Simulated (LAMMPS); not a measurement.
Symmetric tilt boundaries about [001] in ZnSe (zinc blende) at 0 K, each the lowest of many starting structures.

Model: classical force field (static), pair style sw, file CdTeZnSeHgS0.sw; code LAMMPS.

| rotation (°) | energy | Σ | excess volume | plane |
|---|---|---|---|---|
| 18.9 | 0.860 J/m² | 37 | 0.22 Å | (610) |
| 22.6 | 0.909 J/m² | 13 | 0.27 Å | (510) |
| 28.1 | 0.914 J/m² | 17 | 0.29 Å | (410) |
| 43.6 | 0.996 J/m² | 29 | 0.36 Å | (520) |
| 53.1 | 0.939 J/m² | 5 | 0.39 Å | (210) |
| 61.9 | 1.14 J/m² | 17 | 0.37 Å | (530) |
| 67.4 | 1.16 J/m² | 13 | 0.38 Å | (320) |
| 73.7 | 1.20 J/m² | 25 | 0.52 Å | (430) |

Caution: in zinc blende a boundary also has a polarity, which the axes of the two grains fix. Not all cells are stoichiometric: those of (410) and (520) hold four more Se than Zn, and those of (210), (320) and (430) two more Zn than Se. The energy of a boundary with such an excess depends on the chemical potentials of Zn and Se, so these five don't compare strictly with the others.
